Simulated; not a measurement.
Al₂Cu (I4/mcm, No. 140), relaxed (plane waves) with several density functionals, some with dispersion corrections (D4) or nonlocal correlation (rVV10). Each gives its own volume and its own bulk modulus:

```
level      V0 (Å³/atom)  bulk modulus B0 (GPa)   ln V0   ln B0
---------  ------------  ---------------------  ------  ------
r²SCAN-D4        14.225                    118  2.6550  4.7707
PBE-D4           14.321                    111  2.6617  4.7095
PBE              14.912                   99.8  2.7022  4.6032
rVV10            14.974                   97.5  2.7063  4.5799
RPBE             15.267                   94.2  2.7257  4.5454
BLYP             15.622                   80.6  2.7487  4.3895
```

Q: Fit a straight line to ln B0 against ln V0. What does it predict for revPBE, whose volume is 15.176 Å³/atom?

A: With x = ln V0 and y = ln B0: means 2.69993 and 4.59970; Σ(Δx Δy) = -0.0236, Σ(Δx²) = 0.00657, so the slope is -3.60. At x = 2.7197 the line gives y = 4.59970 + (-3.60) × (2.7197 − 2.69993) = 4.5285, or 92.6 GPa. The run with revPBE gives 95.6 GPa, +3.2 % from the line. The rows used scatter about it by up to 3.9 %, while the largest value lies 46 % above the smallest. For comparison, PBE's own equation of state has B′ = 4.5, the slope −d ln B/d ln V at a fixed functional.

The program's density-functional and Hartree–Fock values are scalar-relativistic unless marked +SOC, with PAW data made under PBE.

The program is a first-principles code.
